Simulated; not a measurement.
Start from ZnSiP2 in the chalcopyrite structure (space group I-42d, No. 122).

```xyz
8
Lattice="-2.7093 2.7093 5.2697 2.7093 -2.7093 5.2697 2.7093 2.7093 -5.2697" Properties=species:S:1:pos:R:3 pbc="T T T"
Zn     0.0000     2.7093     2.6349
Zn     0.0000     0.0000     0.0000
Si     2.7093     0.0000     2.6349
Si     0.0000     0.0000     5.2697
P      1.3547     1.4484    -1.3174
P      1.3547     1.2610     3.9523
P      3.9703     1.3547     1.3174
P     -1.2610     1.3547     6.5871
```

Cartesian axes are those of the cell as printed.

Level of theory: Kohn–Sham DFT with the PBE functional, run with PAW and 420 eV plane waves, no spin-orbit coupling.

Strains are applied to the cell and any free atomic positions relax; under biaxial strain the out-of-plane vector relaxes too.

One change was made to it. Results:

The band gap drops by 0.064 eV (1.36 eV → 1.29 eV); the gap character becomes indirect, Γ → M–S (33 % along) (base: direct at Γ).

Task: Name the change that was made.
A. biaxial strain −2.84 %, plane normal [001], relaxed out of plane
B. isotropic strain +1.71 %
C. biaxial strain −3.69 %, plane normal [001], relaxed out of plane
D. uniaxial strain ε_yy = +2.13 %

Result: A, biaxial strain −2.84 %, plane normal [001], relaxed out of plane. For comparison, the band gap in the other runs: biaxial strain −3.69 %, plane normal [001], relaxed out of plane gives 1.21 eV; isotropic strain +1.71 % gives 1.47 eV; uniaxial strain ε_yy = +2.13 % gives 1.34 eV.

Stability against distortions was not tested. k-point labels follow each cell's own Brillouin zone.
